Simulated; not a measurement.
Base system: BeSe in the zinc blende structure (space group F-43m, No. 216; a = 5.1289 Å).

Now apply this change: a hydrostatic pressure of 3 GPa.

Levels (PAW): PBEsol (420 eV, without spin-orbit coupling); r2SCAN (500 eV, no spin-orbit coupling); HSE06 (420 eV, spin-orbit coupling left out).

At the geometry relaxed with PBEsol, these levels gave the following band gaps, in shuffled order: (a) 3.36 eV, (b) 2.39 eV, (c) 3.00 eV.

**Question.** Match each gap to its level.

**Answer.** (a) HSE06; (b) PBEsol; (c) r2SCAN.

Single points use the geometry relaxed with PBEsol. The hybrid gap comes from the SCF mesh plus the semilocal run's edge points and a few special points and is an upper bound. Load acts through the strain it causes; cell and atoms are relaxed under it. Stability against distortions was not tested.
